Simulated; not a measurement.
**ZrS2: strain along the normal**

ZrS2 (1T layered, P-3m1, 21.814 Å³/atom at rest, c along z) under an equal strain ε in the (0001) plane with the normal axis free, as in a coherent film. PBE-D3(BJ) in a plane-wave DFT program (PAW, default set), 420 eV, 10×10×6 Γ-centred mesh, Fermi-Dirac smearing 0.05 eV; ions are relaxed within the symmetry of each cell.

Here s stands for strain and y for normal strain.

```csv
strain (%),normal strain (%)
-3.00,?
-1.50,0.55
-1.00,0.37
-0.50,0.19
0.00,0.00
0.50,-0.19
1.00,-0.39
1.50,-0.61
```

Problem. Using a straight line, estimate the missing y at s = -3.00 from the other rows, showing the fit.

Solution. Means: s 0, y -0.011. About the means, the sum of products is -2.6900 and the sum of squares of s is 7.0000; the slope is their ratio. Least squares gives y = -0.011 - 0.3843·s. Residuals (row less fit): -0.015, -0.003, 0.009, 0.011, 0.013, 0.005, -0.023; standard error 0.015 (degrees of freedom: 5). The slope, -0.38 ± 0.01, is the elastic response of the normal axis, −2C13/C33. At the withheld row, y = -0.011 - 0.3843 × (-3.0) = 1.142%. The calculation gives 1.03%, 0.112% below the prediction (6.8 % of the range of y in the table). The row lies outside the fitted rows, so this is an extrapolation. From the scatter of the fitted rows alone, a prediction at this place has a standard error of 0.024%, so the miss is 4.7 times that.

One order more, fitted to all 13 runs of the series, follows each within 0.01, so the miss is the next term of a smooth law. Rows are the converged runs of the series near zero and its far end; series whose fitted rows scatter by over a few per cent of the range, as at a crossing or softening among them, aren't shown in this form. Most that stay on the fit to the last digits aren't either.
